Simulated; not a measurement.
## How the smallest direct gap on the k points sampled of quartz-high SiO2 (high-temperature phase) moves with the method

No measured value is used here.

```tsv
level (code)	value (eV)	cell (Å³/atom)
LDA	5.68	13.50
PBEsol	5.73	13.81
r²SCAN	6.49	13.65
HSE06	7.70	13.67
PBE0	?	13.67
G0W0@PBEsol	?	13.23
```

Q: Fill in the missing entries.

A: 
- PBE0, value (eV): 8.47
- G0W0@PBEsol, value (eV): 9.01

At these levels the smallest gap is indirect and lower: LDA 5.49, PBEsol 5.54, r²SCAN 6.29, HSE06 7.49, PBE0 8.26, G0W0@PBEsol 8.91 eV. Computed values are for a static lattice.  LDA, PBEsol, r²SCAN, HSE06, PBE0, G0W0@PBEsol: symmetry holds this phase in the static calculation, where it need not be a minimum. Values are at the level's own relaxed cell; G0W0@PBEsol at the measured cell. Cutoffs and k meshes differ between the levels. The program's density-functional and Hartree–Fock values are scalar-relativistic unless marked +SOC, with PAW data made under PBE.
